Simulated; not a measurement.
# Thickness series in As

Start from As in the A7 type structure (space group R-3m, No. 166; layered).

Space group R-3m, hexagonal axes (No. 166); a = b = 3.784 Å, c = 10.107 Å, α = β = 90.00°, γ = 120.00°

| atom | site | symmetry | x | y | z |
|---|---|---|---|---|---|
| As | 6c | 3m | 0.0000 | 0.0000 | 0.2303 |
(The calculation used a cell of 2 atoms; values per cell refer to that cell.)

Free-standing slabs (2 atom(s) a layer) normal to the stacking axis with 15 Å of vacuum; in-plane cell relaxed.

The values are results of PBE-D3(BJ)/PAW, no SOC, earlier PAW set, not measurements.

Notes on the quantities. excess energy per area of both faces: slab less bulk energy over the cell's area: twice a surface energy; uncertain by up to 0.1 J/m².

| change | band gap | thickness between the outermost nuclei | excess energy per area of both faces | shortest interatomic distance | in-plane lattice parameter a |
|---|---|---|---|---|---|
| base | zero | – | – | 253.5 pm | 378.4 pm |
| 1 layer | 1.53 eV | 1.40 Å | 0.61 J/m² | 249.1 pm | 357.0 pm |
| 2 layers | [?] | [?] | [?] | [?] | [?] |
| 3 layers | zero | 8.36 Å | 0.8 J/m² | 251.0 pm | 370.6 pm |
| 4 layers | zero | 11.74 Å | 0.8 J/m² | 251.5 pm | 372.3 pm |

**Question.** Fill in the withheld entries from the trend.

**Answer.** 
- 2 layers, band gap: 0.13 eV
- 2 layers, thickness between the outermost nuclei: 4.92 Å
- 2 layers, excess energy per area of both faces: 0.78 J/m²
- 2 layers, shortest interatomic distance: 251.1 pm
- 2 layers, in-plane lattice parameter a: 367.2 pm

The excess energy carries the mismatch between the slab's and the bulk's meshes. No phonon test of stability was made. Bulk As in this structure is a semimetal in reality too; in the thin slabs, a zero or small gap can be the functional's error.
